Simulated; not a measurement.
Variants of one calculation on a (100) slab of GaN (cut from a parent of space group no. 186; 12 atoms in the cell)

```xyz
12
Lattice="3.2339 0.0000 0.0000 0.0000 5.2656 0.0000 0.0000 0.0000 21.3645" Properties=species:S:1:pos:R:3 pbc="T T T"
Ga     0.2695     2.6279     7.0000
Ga     0.2695     5.2607     8.8411
Ga     1.8864     2.6279     9.7617
Ga     1.8864     5.2607    11.6028
Ga     0.2695     2.6279    12.5234
Ga     0.2695     5.2607    14.3645
N      0.2695     4.6122     7.0000
N      0.2695     1.9794     8.8411
N      1.8864     4.6122     9.7617
N      1.8864     1.9794    11.6028
N      0.2695     4.6122    12.5234
N      0.2695     1.9794    14.3645
```

Base run A: PBE, PAW files, self-consistent single point.

Its settings: kpoints.mp_grid.grid = 8 5 1; hamiltonian.xc = pbe; hamiltonian.pseudopotentials = {kind: paw} (the program's default PAW files); scf.occupations.method = gaussian; scf.occupations.width = 0.1 eV; efield.axis = 3; efield.dipole_correction = true.

The starting cell comes from a database of computed structures (which also holds hypothetical and non-ambient phases and stackings), without a prior relaxation at this level. The slab is cut from that crystal, and its faces are unrelaxed. Both faces have an unusual termination: each surface atom keeps only two of its four bonds, where the usual (100) cut of wurtzite leaves three. Its lattice was rescaled in the plane by a random factor within 2.5 % of one. Spin polarisation is off, though cut faces can carry moments; the slab shows no gap. In the base run, forces exceed 1 eV/Å.

ΔF is the free energy per atom less that of run A. 

Run A gave: largest force (eV/Å) 1.765; k-points 15; valence electrons 108.

Runs:
- B: kpoints.mp_grid.grid: 8 5 1 → 6 4 1; kpoints.mp_grid.shift: default → 0.5 0.5 0
- C: kpoints.mp_grid.grid: 8 5 1 → 5 3 1
- D: 2 x 1 x 1 supercell, mesh divided to match; kpoints.mp_grid.grid: 8 5 1 → 4 5 1
- E: vacuum of 8 angstrom (first run: 14 Å); efield.axis: 3 → default; efield.dipole_correction: true → default
- F: scf.occupations.method: gaussian → fermi_dirac; scf.occupations.width: 0.1 eV → 0.3 eV
- G: vacuum of 28 angstrom (first run: 14 Å)
- H: scf.mixing.algorithm: default (the program chose MSR1) → broyden; scf.mixing.beta: default → 0.2
- I: scf.mixing.preconditioner: default (the program chose LDOS) → kerker; scf.mixing.q_tf: default → 0.2

Q: What does run F change against A?

A: The free energy goes down by 52.7 meV/atom and the largest force goes from 1.765 to 1.578 eV/Å.

Q: What does run B change against A?

A: The free energy stays essentially unchanged (within 1 meV/atom) and the largest force goes from 1.765 to 1.664 eV/Å.

```tsv
run	ΔF (meV/atom)	largest force (eV/Å)	k-points	valence electrons
A	0.00	1.765	15	108
B	-0.89	1.664	6	108
C	-2.0	1.854	6	108
D	0.00	1.765	9	216
E	-0.08	1.765	15	108
F	-52.7	1.578	15	108
G	0.00	1.765	15	108
H	0.00	1.765	15	108
I	0.00	1.765	15	108
```

Keys are those of the program.
